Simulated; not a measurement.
## Effect of H interstitial (started 1.56 Å from the nearest host atom), symmetric start on BN

The reference is a 16-atom supercell of BN in the zinc blende structure (space group F-43m, No. 216; a = 3.610 Å) at its relaxed geometry.

Perturbation: a neutral H interstitial (started 1.56 Å from the nearest host atom), symmetric start, atoms relaxed at fixed cell.

Level of theory: r2SCAN, no spin-orbit coupling. k-mesh 6×6×6 (Γ-centred); smearing 0.01 eV (Fermi–Dirac).

Cost of the whole job for the changed cell (relaxation, final SCF and bands): roughly 80 core-seconds.

With the cell held at the host's size, the H interstitial leaves it under a pressure of about 14 GPa, and the B–N bonds, all 1.56 Å in the host, spread to between 1.53 and 1.58 Å. In so small a cell the defect repeats every few ångströms: this is an ordered compound, not a dilute defect. The defect started on the symmetric site and kept its symmetry, so it may sit on a saddle. The defect cell is spin-polarised and ends with 1.0 μB.
